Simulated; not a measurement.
## By hand: formation energy of HfS2 (CdI2 type, P-3m1) from the elements

We look at the formation energy of HfS2 (CdI2 type, P-3m1) from the elements. Reaction: 2 S (Fddd) + Hf (hcp) → HfS2 (CdI2 type). Negative: the products are lower in energy. The value is per atom of the solid.

HfS2 (CdI2 type, P-3m1), 3 atoms in the cell. Conventional cell: a = 3.606 Å, b = 3.606 Å, c = 5.769 Å, α = 90.00°, β = 90.00°, γ = 120.00°.

Method: PAW, neutral cells at 0 K with nuclei at rest, on structures from PBE+D3(BJ). The program runs with its PAW set soft_1. Other levels take these structures. The lattices are those relaxed with PBE+D3(BJ), so at other levels the solids can be strained, which adds to the spread. Larger cells are relaxed from a start prepared with the learned potential CHGNet, on a coarser mesh till forces fall under 0.03 eV/Å, which some starts already meet. A dispersion term (D3(BJ), or D4 for r2SCAN) was computed beside these levels and is taken off wherever the name lacks it. Spin-orbit coupling is left out.

Total energies of the cells in eV, at zero smearing width. They compare only within one column; the weights balance every element.

| cell | atoms | weight | PBE | PBEsol |
|---|---|---|---|---|
| HfS2 (CdI2 type) | 3 | +16 | -17530.98454 | -17373.34083 |
| S (Fddd) | 32 | −1 | -28864.73749 | -28316.48474 |
| Hf (hcp) | 2 | −8 | -31444.39863 | -31197.60187 |

PBE: 16 × (-17530.98454) − (-28864.73749) − 8 × (-31444.39863) = -75.826 eV; dividing by 48 atoms gives -1.58 eV/atom.

PBEsol: 16 × (-17373.34083) − (-28316.48474) − 8 × (-31197.60187) = -76.154 eV; dividing by 48 atoms gives -1.59 eV/atom.

What follows from the PBE value: A formula unit of HfS2 has 3 atoms, so it forms with -1.5797 × 3 = -4.739 eV, or -457.2 kJ/mol at 96.485 kJ/mol per eV.
